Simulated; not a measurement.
The band gap in a series of structures.

Cell A: HC2F (R-3m), 24 atoms in the cell; this is a structure built by hand that this text hasn't matched to a measured one, k-point mesh 6×6×6 on the run's own vectors.
```yaml
crystal:
  lattice:
    - [0.00000, 0.00000, 7.17600]
    - [-6.38962, -3.68905, -2.39200]
    - [6.38962, -3.68905, -2.39200]
  atoms:
    - { symbol: C, position: [0.93691, 0.81065, 0.00000] }
    - { symbol: C, position: [0.87374, 0.81065, 0.81065] }
    - { symbol: C, position: [0.93691, 0.00000, 0.81065] }
    - { symbol: C, position: [0.06309, 0.18935, 0.00000] }
    - { symbol: C, position: [0.12626, 0.18935, 0.18935] }
    - { symbol: C, position: [0.06309, 0.00000, 0.18935] }
    - { symbol: H, position: [0.88756, 0.66294, 0.00000] }
    - { symbol: H, position: [0.77538, 0.66294, 0.66294] }
    - { symbol: H, position: [0.88756, 0.00000, 0.66294] }
    - { symbol: H, position: [0.11244, 0.33706, 0.00000] }
    - { symbol: H, position: [0.22462, 0.33706, 0.33706] }
    - { symbol: H, position: [0.11244, 0.00000, 0.33706] }
    - { symbol: C, position: [0.43704, 0.81122, 0.00000] }
    - { symbol: C, position: [0.37418, 0.81122, 0.81122] }
    - { symbol: C, position: [0.43704, 0.00000, 0.81122] }
    - { symbol: C, position: [0.56296, 0.18878, 0.00000] }
    - { symbol: C, position: [0.62582, 0.18878, 0.18878] }
    - { symbol: C, position: [0.56296, 0.00000, 0.18878] }
    - { symbol: F, position: [0.37659, 0.62967, 0.00000] }
    - { symbol: F, position: [0.25308, 0.62967, 0.62967] }
    - { symbol: F, position: [0.37659, 0.00000, 0.62967] }
    - { symbol: F, position: [0.62341, 0.37033, 0.00000] }
    - { symbol: F, position: [0.74692, 0.37033, 0.37033] }
    - { symbol: F, position: [0.62341, 0.00000, 0.37033] }
```

Cell B: HC2F (P-31m), 24 atoms in the cell; this is a structure built by hand that this text hasn't matched to a measured one, k-point mesh 8×6×6 on the run's own vectors.
```xyz
24
Lattice="0.0000 0.0000 4.3224 8.3196 0.0000 0.0000 -4.1598 7.2050 0.0000" Properties=species:S:1:pos:R:3 pbc="T T T"
C      1.4241     0.0000     0.2937
C      0.7121     1.2333     4.0287
C     -0.7121     1.2333     0.2937
C      6.8955     0.0000     4.0287
C      3.4477     5.9716     0.2937
C      4.8719     5.9716     4.0287
C      1.4196     0.0000     1.8504
C      0.7098     1.2294     2.4721
C     -0.7098     1.2294     1.8504
C      6.9000     0.0000     2.4721
C      3.4500     5.9756     1.8504
C      4.8696     5.9756     2.4721
H      2.4815     0.0000     4.3477
H      1.2408     2.1491    -0.0253
H      7.0788     2.1491     4.3477
H      5.8381     0.0000    -0.0253
H      2.9190     5.0559     4.3477
H      5.4006     5.0559    -0.0253
F      2.7613     0.0000     2.2434
F      1.3807     2.3914     2.0790
F      6.9389     2.3914     2.2434
F      5.5583     0.0000     2.0790
F      2.7791     4.8136     2.2434
F     -2.7791     4.8136     2.0790
```

All numbers come from an electronic-structure code, plane waves with PAW, the program's default PAW set, cutoff 420 eV, 500 eV for r2SCAN. The structures are at rest with PBE+D3(BJ); other levels are single points on them. Neutral cells; Fermi-Dirac smearing of at most 0.05 eV in the solids, energies taken to zero width. The lattices are those relaxed with PBE+D3(BJ), so at other levels the solids can be strained, which adds to the spread. Larger cells are relaxed from a start prepared with the learned potential CHGNet, on a coarser mesh till forces fall under 0.03 eV/Å, which some starts already meet. Cells are local rest points, mostly with their start's symmetry. A dispersion term ran beside these levels; it doesn't touch the electrons. Gaps are highest filled to lowest empty Kohn-Sham level on the run's k-point mesh, states of defects and surfaces included; edges off the mesh make the true gap smaller, and under 0.08 eV counts as none.

**Question.** Give the band gap (eV) at the level PBE, cell by cell.

**Answer.** 
```tsv
system	PBE
A	3.48
B	4.71
```

With PBE the value of B exceeds that of A by 1.23 eV.

**Question.** Does the picture change with the functional?

**Answer.** 
```tsv
system	r2SCAN
A	3.92
B	5.19
```

With r2SCAN the value of B exceeds that of A by 1.27 eV.
